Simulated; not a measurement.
## Defect calculation: Si interstitial in epsilon TaN

Computed with PBE, PAW (plane waves to 420 eV). Set-up: 72-site cell; 4×4×4 Γ-centred k-points; start: void with 2N nearest; no spin–orbit coupling; energies good to tenths of an eV; the relaxation kept the symmetry of the starting site; relaxed from one start, so a lower configuration may exist; flagged in the runs: a host that isn't quite at rest in this cell.

Neighbours after relaxation, in Å: of the Si atom: N 1.80, N 1.80, Ta 2.23, Ta 2.23, Ta 2.43, Ta 2.43.

Formation energies E_f are those of the neutral cell. Chemical conditions: N-richest allowed (Δμ(Si) = -1.59 eV, bounded by Ta3N5 (Cmcm), beta Si3N4; only phases computed here count, gases as isolated molecules at 0 K); Ta-richest allowed (Δμ(Si) = -0.86 eV, bounded by Ta2N (P-31m), Ta2Si (I4/mcm); only phases computed here count, gases as isolated molecules at 0 K). Reference phases: Si: silicon.

The name describes the start; the neighbours show where the atoms ended.

```
charge         moment (μB)  point group  largest move off a lattice site (Å)  E_f, N-richest allowed (eV)  E_f, Ta-richest allowed (eV)
------  ------------------  -----------  -----------------------------------  ---------------------------  ----------------------------
0       not spin-polarised          C2v                                 0.45                        11.32                         10.59
```

Point groups are those of the whole cell at tolerances of 0.03 and 0.1 Å ("near" where only the looser one holds); none is given for unsettled states.

Flagged in the runs: a host that isn't quite at rest in this cell.
